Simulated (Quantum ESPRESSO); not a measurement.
## A self-consistent single point of MgNiF₆ (R-3, 8 atoms in the cell) with Quantum ESPRESSO

Method: LDA (PZ), GBRV 1.5 ultrasoft (LDA) pseudopotentials (plane waves; Quantum ESPRESSO).

Input as run:

```fortran
&CONTROL
  calculation = 'scf'
  prefix = 'mgnif6'
  outdir = './out'
  pseudo_dir = './'
  verbosity = 'high'
  tprnfor = .true.
  tstress = .true.
/
&SYSTEM
  ibrav = 0
  nat = 8
  ntyp = 3
  ecutwfc = 50
  ecutrho = 400
  occupations = 'smearing'
  smearing = 'fd'
  degauss = 0.0099958
/
&ELECTRONS
  conv_thr = 1.0e-11
  mixing_beta = 0.5
/
ATOMIC_SPECIES
Mg    24.3050  mg_lda_v1.4.uspp.F.UPF
Ni    58.6934  ni_lda_v1.4.uspp.F.UPF
F     18.9984  f_lda_v1.4.uspp.F.UPF
CELL_PARAMETERS {angstrom}
   2.401474794     1.386492119     4.357080000
  -2.401474794     1.386492119     4.357080000
   0.000000000    -2.772984238     4.357080000
ATOMIC_POSITIONS {crystal}
Mg    0.500000000    0.500000000    0.500000000
Ni    0.000000000    0.000000000    0.000000000
F     0.372970000    0.769367000    0.094150000
F     0.627030000    0.230633000    0.905850000
F     0.094150000    0.372970000    0.769367000
F     0.905850000    0.627030000    0.230633000
F     0.769367000    0.094150000    0.372970000
F     0.230633000    0.905850000    0.627030000
K_POINTS {automatic}
6 6 6  0 0 0
```

Log, with long lists cut:

```
     Message from routine setup:
     using ibrav=0 with symmetry is DISCOURAGED, use correct ibrav instead
     G-vector sticks info
     --------------------
     sticks:   dense  smooth     PW     G-vecs:    dense   smooth      PW
     Sum        2491    1243    371                79307    28021    4641

     bravais-lattice index     =            0
     lattice parameter (alat)  =       9.7598  a.u.
     unit-cell volume          =     587.4066 (a.u.)^3
     number of atoms/cell      =            8
     number of atomic types    =            3
     number of electrons       =        70.00
     number of Kohn-Sham states=           42
     kinetic-energy cutoff     =      50.0000  Ry
     charge density cutoff     =     400.0000  Ry
     scf convergence threshold =      1.0E-11
     mixing beta               =       0.5000
     number of iterations used =            8  plain     mixing
     Exchange-correlation=  SLA  PZ   NOGX NOGC
                           (   1   1   0   0   0   0   0)

     crystal axes: (cart. coord. in units of alat)
               a(1) = (   0.464983   0.268458   0.843635 )
               a(2) = (  -0.464983   0.268458   0.843635 )
               a(3) = (   0.000000  -0.536916   0.843635 )

     reciprocal axes: (cart. coord. in units 2 pi/alat)
               b(1) = (  1.075308  0.620829  0.395115 )
               b(2) = ( -1.075308  0.620829  0.395115 )
               b(3) = (  0.000000 -1.241658  0.395115 )

     ./mg_lda_v1.4.uspp.F.UPF
     Pseudo is Ultrasoft, Zval = 10.0
     Using radial grid of  821 points,  7 beta functions with:
     Q(r) pseudized with  8 coefficients,  rinner =    1.200   1.200   1.200
                                                       1.200   1.200

     ./ni_lda_v1.4.uspp.F.UPF
     Pseudo is Ultrasoft + core correction, Zval = 18.0
     Using radial grid of  865 points,  6 beta functions with:
   [... lines left out ...]
         1        Mg     tau(   1) = (  0.5000000  0.5000000  0.5000000  )
         2        Ni     tau(   2) = (  0.0000000  0.0000000  0.0000000  )
         3        F      tau(   3) = (  0.3729700  0.7693670  0.0941500  )
         4        F      tau(   4) = (  0.6270300  0.2306330  0.9058500  )
         5        F      tau(   5) = (  0.0941500  0.3729700  0.7693670  )
         6        F      tau(   6) = (  0.9058500  0.6270300  0.2306330  )
         7        F      tau(   7) = (  0.7693670  0.0941500  0.3729700  )
         8        F      tau(   8) = (  0.2306330  0.9058500  0.6270300  )

     number of k points=    40  Fermi-Dirac smearing, width (Ry)=  0.0100
                       cart. coord. in units 2pi/alat
        k(    1) = (   0.0000000   0.0000000   0.0000000), wk =   0.0092593
        k(    2) = (   0.0000000  -0.2069430   0.0658526), wk =   0.0555556
        k(    3) = (   0.0000000  -0.4138861   0.1317051), wk =   0.0555556
   [... 37 lines left out ...]

     Dense  grid:    79307 G-vectors     FFT dimensions: (  64,  64,  64)

     Smooth grid:    28021 G-vectors     FFT dimensions: (  45,  45,  45)

     Initial potential from superposition of free atoms

     starting charge      67.6998, renormalised to      70.0000
     Self-consistent Calculation

     iteration #  1     ecut=    50.00 Ry     beta= 0.50
     Davidson diagonalization with overlap

---- Real-time Memory Report at c_bands before calling an iterative solver
           326 MiB given to the printing process from OS
           151 MiB allocation reported by mallinfo(arena+hblkhd)
------------------
     ethr =  1.00E-02,  avg # of iterations =  6.3

     total energy              =    -757.30072605 Ry
     estimated scf accuracy    <       5.75142525 Ry

     iteration #  2     ecut=    50.00 Ry     beta= 0.50
     Davidson diagonalization with overlap

---- Real-time Memory Report at c_bands before calling an iterative solver
           431 MiB given to the printing process from OS
           182 MiB allocation reported by mallinfo(arena+hblkhd)
------------------
     ethr =  8.22E-03,  avg # of iterations =  3.0

     total energy              =    -758.33638155 Ry
     estimated scf accuracy    <      15.36009847 Ry

     iteration #  3     ecut=    50.00 Ry     beta= 0.50
   [... lines left out ...]
------------------
     ethr =  8.22E-03,  avg # of iterations =  2.0

     total energy              =    -759.94950681 Ry
     estimated scf accuracy    <       0.09061743 Ry

   [... 8 blocks of this kind left out ...]

     iteration # 12     ecut=    50.00 Ry     beta= 0.50
     Davidson diagonalization with overlap

---- Real-time Memory Report at c_bands before calling an iterative solver
           447 MiB given to the printing process from OS
           189 MiB allocation reported by mallinfo(arena+hblkhd)
------------------
     ethr =  8.07E-13,  avg # of iterations =  2.0

     total energy              =    -759.95262185 Ry
     estimated scf accuracy    <          3.2E-11 Ry

     iteration # 13     ecut=    50.00 Ry     beta= 0.50
     Davidson diagonalization with overlap

---- Real-time Memory Report at c_bands before calling an iterative solver
           447 MiB given to the printing process from OS
           189 MiB allocation reported by mallinfo(arena+hblkhd)
------------------
     ethr =  1.00E-13,  avg # of iterations =  1.0
     End of self-consistent calculation

          k = 0.0000 0.0000 0.0000 (  3481 PWs)   bands (ev):

  -101.4272 -68.6765 -62.2132 -62.1858 -62.1858 -36.1332 -36.1332 -36.1206
   -19.4325 -18.3096 -18.2630 -18.2630 -18.2169 -18.2169  -3.4473  -2.9383
    -2.9383  -2.2189  -2.0528  -2.0528  -1.9588  -1.9588  -1.5067  -0.0304
     0.5352   0.8954   0.8954   1.2107   1.2107   1.2544   1.2544   1.2578
     1.5266   1.7246   1.7246   3.7721   3.7721   9.8925  15.3674  17.0666
    17.0778  17.0778

     occupation numbers
     1.0000   1.0000   1.0000   1.0000   1.0000   1.0000   1.0000   1.0000
     1.0000   1.0000   1.0000   1.0000   1.0000   1.0000   1.0000   1.0000
     1.0000   1.0000   1.0000   1.0000   1.0000   1.0000   1.0000   1.0000
     1.0000   1.0000   1.0000   1.0000   1.0000   1.0000   1.0000   1.0000
     0.9999   0.9997   0.9997   0.0011   0.0011   0.0000   0.0000   0.0000
     0.0000   0.0000

          k = 0.0000-0.2069 0.0659 (  3487 PWs)   bands (ev):

  -101.4272 -68.6765 -62.2132 -62.1858 -62.1858 -36.1333 -36.1332 -36.1206
   -19.3667 -18.3271 -18.2862 -18.2756 -18.2470 -18.2147  -3.3712  -2.9932
    -2.9506  -2.2659  -2.1175  -2.0917  -1.9809  -1.6691  -1.3687   0.0802
     0.5161   0.6804   0.8623   0.9546   1.0254   1.2091   1.2756   1.3243
     1.6675   1.7122   1.8297   3.7369   3.7685  10.3342  15.5798  15.9983
    16.7782  16.8630

     occupation numbers
     1.0000   1.0000   1.0000   1.0000   1.0000   1.0000   1.0000   1.0000
     1.0000   1.0000   1.0000   1.0000   1.0000   1.0000   1.0000   1.0000
     1.0000   1.0000   1.0000   1.0000   1.0000   1.0000   1.0000   1.0000
     1.0000   1.0000   1.0000   1.0000   1.0000   1.0000   1.0000   1.0000
     0.9998   0.9998   0.9994   0.0014   0.0011   0.0000   0.0000   0.0000
     0.0000   0.0000

   [... 38 blocks of this kind left out ...]

     the Fermi energy is     2.8476 ev

!    total energy              =    -759.95262185 Ry
     estimated scf accuracy    <          6.4E-13 Ry
     smearing contrib. (-TS)   =      -0.00126500 Ry
     internal energy E=F+TS    =    -759.95135685 Ry

     The total energy is F=E-TS. E is the sum of the following terms:
     one-electron contribution =    -566.61854478 Ry
     hartree contribution      =     309.17199583 Ry
     xc contribution           =    -106.08428781 Ry
     ewald contribution        =    -396.42052008 Ry

     convergence has been achieved in  13 iterations

     Forces acting on atoms (cartesian axes, Ry/au):

     atom    1 type  1   force =    -0.00000000    0.00000000   -0.00000000
     atom    2 type  2   force =    -0.00000000    0.00000000    0.00000000
     atom    3 type  3   force =    -0.00608924   -0.00219142   -0.00206310
     atom    4 type  3   force =     0.00608924    0.00219142    0.00206310
     atom    5 type  3   force =     0.00494245   -0.00417773   -0.00206310
     atom    6 type  3   force =    -0.00494245    0.00417773    0.00206310
     atom    7 type  3   force =     0.00114680    0.00636915   -0.00206310
     atom    8 type  3   force =    -0.00114680   -0.00636915    0.00206310

     Total force =     0.016638     Total SCF correction =     0.000001

          total   stress  (Ry/bohr**3)                   (kbar)     P=      -43.70
  -0.00028806  -0.00000000   0.00000000          -42.37       -0.00        0.00
   0.00000000  -0.00028806  -0.00000000            0.00      -42.37       -0.00
   0.00000000   0.00000000  -0.00031518            0.00        0.00      -46.36

   JOB DONE.
```

The run converged in 13 iterations.

The starting cell comes from a database of computed structures (which also holds hypothetical and non-ambient phases and stackings), without a prior relaxation at this level. With a pressure of about -4 GPa the cell is away from its equilibrium volume at this level.

Cost on one core of a shared machine: roughly 2 min.
